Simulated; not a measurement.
Worked example: zone-centre phonon calculation of TaN (Fm-3m, 2 atoms in the cell).

Level of theory: PBE, PAW files (plane waves).

```
TaN
1.0
    0.00000     2.16356     2.16356
    2.16356     0.00000     2.16356
    2.16356     2.16356     0.00000
Ta N
1 1
Cartesian
  2.16356   2.16356   2.16356
  0.00000   0.00000   0.00000
```

Reference input (self-consistent single point, DFT, PBE, plane waves, PAW files): basis.ecutwfc = 420 eV; kpoints.mp_grid.grid = 9 9 9; hamiltonian.xc = pbe; hamiltonian.pseudopotentials = {kind: paw} (an earlier, softer set of the program's PAW files); scf.occupations.method = methfessel_paxton; scf.occupations.width = 0.136 eV. This run's input differs from it in these lines:

```diff
@@ -17,6 +17,5 @@
   occupations: { method: methfessel_paxton, width: 0.136 }
-output:
-  forces: true
-  eigenvalues: true
-  stress: true
+  convergence: { dr2_threshold: 1.0e-04 eV }
+phonons:
+  method: dfpt
```

Output (repeated stretches shortened):

```
SCF iter   1: F=—  HF=-10318.995062 eV  |F-HF|=—  |Δ(HF+E_count)|=         —  Δρ=6.07e-2  dr2=7.97e-1  ethr=3.10e-3  ⟨swp⟩=5.0  Hψ=10259  notcnv=0
all-band conjugate gradients solve this SCF's bands
automatic band count: the SCF goes on with 17 bands, as 13 were too few: the levels above may hold too much charge
preconditioner: auto → none
SCF iter   2: F=—  HF=-10318.865047 eV  |F-HF|=—  |Δ(HF+E_count)|=   1.30e-1  S|Δr|=    0.00e0  Δρ=3.01e-2  dr2=1.91e-1  ethr=3.10e-3  ⟨swp⟩=1.9  Hψ=2064  notcnv=0  defer=84
SCF iter   3: F=—  HF=-10318.828906 eV  |F-HF|=—  |Δ(HF+E_count)|=   3.61e-2  S|Δr|=    0.00e0  Δρ=1.78e-3  dr2=2.80e-4  ethr=1.06e-3  ⟨swp⟩=2.5  Hψ=1742  notcnv=0  defer=145
SCF iter   4: F=—  HF=-10318.828799 eV  |F-HF|=—  |Δ(HF+E_count)|=   1.08e-4  S|Δr|=    0.00e0  Δρ=2.75e-4  dr2=1.48e-5  ethr=1.56e-6  ⟨swp⟩=2.3  Hψ=2066  notcnv=0  defer=177
SCF iter   5: F=-10318.828797 eV  HF=-10318.828797 eV  |F-HF|=3.16e-7  |Δ(HF+E_count)|=   1.58e-6  S|Δr|=    0.00e0  Δρ=5.82e-5  dr2=1.43e-7  ethr=8.20e-8  ⟨swp⟩=12.9  Hψ=9028  notcnv=0
SCF 1 converged in 5 iterations: F = -10318.828797 eV  dr2 = 1.43e-7
DFPT response loops at Γ: preconditioner auto → Kerker (q_TF=auto, 2.675 Å⁻¹) (partly filled bands, converged f_vac=0.000) …
Stability not checked (fill_not_monotonic)
Free energy (F): -10318.828797 eV
Internal energy: -10318.828876 eV  (E = F + TS)
E sigma→0 (E₀):  -10318.828817 eV
Entropy (-TS):   0.000078 eV (0.039 meV/atom)
Fermi energy:    22.628787 eV
   [... lines left out ...]
  ASR residual: 1.577e-2 → 0.000e0 eV/Å²; symmetrization residual: 2.945e-7 eV/Å²
  ASR residual per site (eV/Å²): 1.58e-2 6.72e-3
  Γ frequencies (cm⁻¹): 0.00 0.00 0.00 481.92 481.92 481.92
  non-analytic LO–TO correction: not included (Born effective charges unavailable; polar crystals: no LO–TO splitting at Γ)
```

The run converged in 5 iterations. 

Summary of the result:
| Property | Value |
|---|---|
| Free energy E − TS (on the zero of these files) | -10318.8288 eV |
| Fermi level (on the code's own zero) | 22.63 eV |
| Zone-centre frequencies (cm⁻¹; negative means imaginary) | 0, 0, 0, 482, 482, 482 |

The starting cell comes from a database of computed structures (which also holds hypothetical and non-ambient phases and stackings), without a prior relaxation at this level. Its lattice was rescaled by a random factor within 2.5 % of one. Spin polarisation is off.

Keys are those of the program.
